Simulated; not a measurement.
The reference is ZnS in the wurtzite structure (space group P6_3mc, No. 186; a = 3.8451 Å, c = 6.3057 Å). Axes: x lies along a and z along c of the hexagonal cell.

Levels (PAW): PBE (420 eV, no spin-orbit coupling); HSE06 (420 eV, no spin-orbit coupling).

Its gap is 2.08 eV with PBE and 3.30 eV with HSE06.

The change: uniaxial strain ε_xx = +2.68 %, all other strain components held at zero; the atoms relax in the strained cell.

With PBE the gap becomes 1.94 eV.

### Question
If the HSE06 correction stayed the same, what would the HSE06 gap be, and what does the HSE06 run give?

### Answer
A rigid correction of +1.22 eV gives 3.16 eV. The HSE06 run gives 3.15 eV, so the two effects roughly add.

Single points use the geometry relaxed with PBE. No phonon test of stability was made.
